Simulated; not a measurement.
# Planar faults of HgS

In-plane lattice held at the perfect crystal's; energies per fault against the perfect crystal. Materials are held in the type named, stable or not.

These are PBE (plane waves to 420 eV, PAW) values and carry that method's errors. No spin–orbit coupling; with elements this heavy it can move edges by tenths of an eV.

```tsv
fault	layers in the cell	energy (mJ/m²)	excess height (Å)
extrinsic fault in 3C	10	13	+0.01
I2 fault in 2H	14	-11	0.00
E fault in 2H	9	-16	0.00
I1 fault in 2H	8	-5	0.00
intrinsic fault in 3C	8	12	+0.01
twin boundary in 3C	8	6	0.00
```
